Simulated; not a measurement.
Pressure series in Mn3Pt

Base system: Mn$_{3}$Pt (space group P6_3/mmc, No. 194; a = 5.1533 Å, c = 4.0003 Å; non-magnetic; a cell from a computed database, its experimental status unchecked).

Cell and atoms are relaxed at each pressure.

All numbers come from PBEsol (plane waves to 420 eV, PAW, no spin-orbit coupling), earlier PAW set.

```tsv
P (GPa)	V (Å³/atom)
-1.99	11.579
-0.99	11.539
0.30	11.489
0.69	11.474
1.49	11.443
2.99	11.388
5.00	11.316
7.50	11.230
10.00	11.148
```

Question: Fit a third-order Birch–Murnaghan equation of state.

Answer: Least squares on P(V) = (3B₀/2)[(V₀/V)^(7/3) − (V₀/V)^(5/3)]·[1 + (3/4)(B₀′ − 4)((V₀/V)^(2/3) − 1)] gives V₀ = 11.50 Å³/atom, B₀ = 297 GPa and B₀′ = 5.0.

Load acts through the strain it causes; cell and atoms are relaxed under it. No phonon test of stability was made. No other phases were tried under pressure. Starting moments died away, wholly or in part, for the base; the final runs are not spin-polarised. Known Mn3Pt is a cubic antiferromagnet with large Mn moments, which make the cell larger and softer. The volumes and bulk modulus here hold only for the non-magnetic state of this hexagonal cell, not for the real material.

The program is a first-principles code.
